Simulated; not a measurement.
# Report: zincblende SiC (F-43m), uniaxial stress along [110]

Cell and atoms are relaxed with PBEsol to each stress (compression positive); bands and masses by PBE with spin-orbit coupling, rigid bands (plane waves, PAW). Strains are changes of length against the unloaded cell.

```
CSi
1.0
    0.00000     2.17843     2.17843
    2.17843     0.00000     2.17843
    2.17843     2.17843     0.00000
Si C
1 1
Cartesian
  0.00000   0.00000   0.00000
  1.08922   1.08922   1.08922
```

```
stress (GPa)  strain [110] (%)  strain [1−10] (%)  strain [00−1] (%)  gap (eV)  mean mₑ*
------------  ----------------  -----------------  -----------------  --------  --------
-15.00                    3.62               0.22              -1.39     1.005      0.31
-5.00                     1.13               0.07              -0.43     1.255      0.30
0                            0                  0                  0     1.356      0.30
5.00                     -1.07              -0.07               0.39     1.250      0.30
15.00                    -3.03              -0.18               1.11     1.020      0.30
```

[110] is the direction of the load. Masses are conductivity masses at 300 K in electron masses, harmonic means over x, y and z.

From the two loads next to zero, find the Young modulus and the ratio of transverse to axial strain, taking [1−10].

Between -5.00 and 5.00 GPa the strain along [110] changes by -2.20 % and that along [1−10] by -0.14 %. The modulus is 10.00/0.0220 = 450 GPa and the ratio of the strains 0.06, so Poisson's ratio for this pair of directions is negative, -0.06 (PBEsol, atoms relaxed).

Is the response still linear at the largest tension?

The modulus predicts 3.30 % at -15.00 GPa; the table has 3.62 %, so the crystal is softer there.

How fast does the gap move on either side of zero load?

Under tension, (1.255 − 1.356) eV over -5.00 GPa = 20 meV/GPa, or about -8.9 eV per unit strain; under compression, (1.250 − 1.356) eV over 5.00 GPa = -21 meV/GPa, or about 9.9 eV per unit strain. The two slopes part by 41 meV/GPa; gaps are resolved to about 0.01 eV, which allows 4 meV/GPa, so they differ, even in sign: the gap has a turning point near zero load.

Masses are those of dilute carriers in rigid bands with one relaxation time, without polarons. Third decimals of gaps are kept for the arithmetic. Every relaxation keeps the zincblende phase (space group Imm2 under this load), so a transition, a distortion that breaks the symmetry or fracture can't show.
